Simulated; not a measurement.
Start of a relaxation of (PbZrO3)3/(KTaO3)3 cubic perovskite (001) superlattice on PbZrO3 (PbZrO3 held in this type, which need not be the stable form; untilted, as the cell's symmetry holds it, where a distortion can lie lower):

```yaml
crystal:
  lattice:
    - [4.18638, 0.00000, 0.00000]
    - [0.00000, 4.18638, 0.00000]
    - [0.00000, 0.00000, 24.25407]
  atoms:
    - { symbol: Pb, position: [0.00000, 0.00000, 0.00000] }
    - { symbol: O, position: [0.50000, 0.50000, 0.00000] }
    - { symbol: Zr, position: [0.50000, 0.50000, 0.08630] }
    - { symbol: O, position: [0.50000, 0.00000, 0.08630] }
    - { symbol: O, position: [0.00000, 0.50000, 0.08630] }
    - { symbol: Pb, position: [0.00000, 0.00000, 0.17261] }
    - { symbol: O, position: [0.50000, 0.50000, 0.17261] }
    - { symbol: Zr, position: [0.50000, 0.50000, 0.25891] }
    - { symbol: O, position: [0.50000, 0.00000, 0.25891] }
    - { symbol: O, position: [0.00000, 0.50000, 0.25891] }
    - { symbol: Pb, position: [0.00000, 0.00000, 0.34521] }
    - { symbol: O, position: [0.50000, 0.50000, 0.34521] }
    - { symbol: Zr, position: [0.50000, 0.50000, 0.43151] }
    - { symbol: O, position: [0.50000, 0.00000, 0.43151] }
    - { symbol: O, position: [0.00000, 0.50000, 0.43151] }
    - { symbol: K, position: [0.00000, 0.00000, 0.51485] }
    - { symbol: O, position: [0.50000, 0.50000, 0.51485] }
    - { symbol: Ta, position: [0.50000, 0.50000, 0.59521] }
    - { symbol: O, position: [0.50000, 0.00000, 0.59521] }
    - { symbol: O, position: [0.00000, 0.50000, 0.59521] }
    - { symbol: K, position: [0.00000, 0.00000, 0.67557] }
    - { symbol: O, position: [0.50000, 0.50000, 0.67557] }
    - { symbol: Ta, position: [0.50000, 0.50000, 0.75594] }
    - { symbol: O, position: [0.50000, 0.00000, 0.75594] }
    - { symbol: O, position: [0.00000, 0.50000, 0.75594] }
    - { symbol: K, position: [0.00000, 0.00000, 0.83630] }
    - { symbol: O, position: [0.50000, 0.50000, 0.83630] }
    - { symbol: Ta, position: [0.50000, 0.50000, 0.91667] }
    - { symbol: O, position: [0.50000, 0.00000, 0.91667] }
    - { symbol: O, position: [0.00000, 0.50000, 0.91667] }
```

All values below come from PBE (plane waves to 420 eV, PAW). No spin–orbit coupling; the runs are not spin-polarised. Its k-point mesh 9×9×2, Fermi–Dirac width 0.05 eV.

Held fixed: cell quantities a, b, angles; free forces relaxed under 0.02 eV/Å.

Task: What does it relax into, and how much energy is released?

Result: The energy falls by 1.512 eV, and the end has space group P4mm, which the start had and the run cannot lower.

```yaml
crystal:
  lattice:
    - [4.18638, 0.00000, 0.00000]
    - [0.00000, 4.18638, 0.00000]
    - [0.00000, 0.00000, 24.65699]
  atoms:
    - { symbol: Pb, position: [0.00000, 0.00000, 0.01075] }
    - { symbol: O, position: [0.50000, 0.50000, 0.99712] }
    - { symbol: Zr, position: [0.50000, 0.50000, 0.08862] }
    - { symbol: O, position: [0.50000, 0.00000, 0.07730] }
    - { symbol: O, position: [0.00000, 0.50000, 0.07730] }
    - { symbol: Pb, position: [0.00000, 0.00000, 0.18601] }
    - { symbol: O, position: [0.50000, 0.50000, 0.16996] }
    - { symbol: Zr, position: [0.50000, 0.50000, 0.26031] }
    - { symbol: O, position: [0.50000, 0.00000, 0.25020] }
    - { symbol: O, position: [0.00000, 0.50000, 0.25020] }
    - { symbol: Pb, position: [0.00000, 0.00000, 0.35850] }
    - { symbol: O, position: [0.50000, 0.50000, 0.34217] }
    - { symbol: Zr, position: [0.50000, 0.50000, 0.43219] }
    - { symbol: O, position: [0.50000, 0.00000, 0.42249] }
    - { symbol: O, position: [0.00000, 0.50000, 0.42249] }
    - { symbol: K, position: [0.00000, 0.00000, 0.51890] }
    - { symbol: O, position: [0.50000, 0.50000, 0.51466] }
    - { symbol: Ta, position: [0.50000, 0.50000, 0.59639] }
    - { symbol: O, position: [0.50000, 0.00000, 0.59520] }
    - { symbol: O, position: [0.00000, 0.50000, 0.59520] }
    - { symbol: K, position: [0.00000, 0.00000, 0.67743] }
    - { symbol: O, position: [0.50000, 0.50000, 0.67566] }
    - { symbol: Ta, position: [0.50000, 0.50000, 0.75800] }
    - { symbol: O, position: [0.50000, 0.00000, 0.75662] }
    - { symbol: O, position: [0.00000, 0.50000, 0.75662] }
    - { symbol: K, position: [0.00000, 0.00000, 0.83808] }
    - { symbol: O, position: [0.50000, 0.50000, 0.83693] }
    - { symbol: Ta, position: [0.50000, 0.50000, 0.91993] }
    - { symbol: O, position: [0.50000, 0.00000, 0.91873] }
    - { symbol: O, position: [0.00000, 0.50000, 0.91873] }
```
